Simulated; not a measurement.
Start of a relaxation of (AlP)7/(ZnSe)7 zinc blende (110) superlattice on GaAs (the substrate's cell is 0.1 % off cubic on its mesh, so the two in-plane strains differ):

```
CELL_PARAMETERS angstrom
      4.06417     0.00000     0.00000
      0.00000     5.74176     0.00000
      0.00000     0.00000    27.39780
ATOMIC_POSITIONS crystal
  Al 0.00000 0.00000 0.00000
  P  0.50000 0.25000 0.00000
  Al 0.50000 0.50000 0.06891
  P  0.00000 0.75000 0.06891
  Al 0.00000 0.00000 0.13781
  P  0.50000 0.25000 0.13781
  Al 0.50000 0.50000 0.20672
  P  0.00000 0.75000 0.20672
  Al 0.00000 0.00000 0.27563
  P  0.50000 0.25000 0.27563
  Al 0.50000 0.50000 0.34453
  P  0.00000 0.75000 0.34453
  Al 0.00000 0.00000 0.41344
  P  0.50000 0.25000 0.41344
  Zn 0.50000 0.50000 0.48487
  Se 0.00000 0.75000 0.48487
  Zn 0.00000 0.00000 0.55882
  Se 0.50000 0.25000 0.55882
  Zn 0.50000 0.50000 0.63277
  Se 0.00000 0.75000 0.63277
  Zn 0.00000 0.00000 0.70672
  Se 0.50000 0.25000 0.70672
  Zn 0.50000 0.50000 0.78067
  Se 0.00000 0.75000 0.78067
  Zn 0.00000 0.00000 0.85462
  Se 0.50000 0.25000 0.85462
  Zn 0.50000 0.50000 0.92857
  Se 0.00000 0.75000 0.92857
```

Level of theory: PBE (plane waves to 420 eV, PAW). No spin–orbit coupling. Its k-point mesh 6×4×1, Fermi–Dirac width 0.01 eV.

Held fixed: cell quantities a, b, angles; free forces relaxed under 0.02 eV/Å.

Q: What does it relax into, and how much energy is released?

A: The energy falls by 0.258 eV, and the end has space group Pmm2, which the start had and the run cannot lower.

```
CELL_PARAMETERS angstrom
      4.06417     0.00000     0.00000
      0.00000     5.74176     0.00000
      0.00000     0.00000    27.49415
ATOMIC_POSITIONS crystal
  Al 0.00000 0.00559 0.00101
  P  0.50000 0.23764 0.99935
  Al 0.50000 0.49409 0.06808
  P  0.00000 0.73636 0.06794
  Al 0.00000 0.99455 0.13738
  P  0.50000 0.23755 0.13748
  Al 0.50000 0.49420 0.20672
  P  0.00000 0.73733 0.20672
  Al 0.00000 0.99455 0.27606
  P  0.50000 0.23755 0.27596
  Al 0.50000 0.49409 0.34536
  P  0.00000 0.73636 0.34550
  Al 0.00000 0.00559 0.41243
  P  0.50000 0.23764 0.41409
  Zn 0.50000 0.48988 0.48185
  Se 0.00000 0.75602 0.48597
  Zn 0.00000 0.01274 0.55977
  Se 0.50000 0.26194 0.55944
  Zn 0.50000 0.51119 0.63306
  Se 0.00000 0.76057 0.63307
  Zn 0.00000 0.01145 0.70672
  Se 0.50000 0.26077 0.70672
  Zn 0.50000 0.51119 0.78038
  Se 0.00000 0.76057 0.78037
  Zn 0.00000 0.01274 0.85367
  Se 0.50000 0.26194 0.85400
  Zn 0.50000 0.48988 0.93159
  Se 0.00000 0.75602 0.92748
```
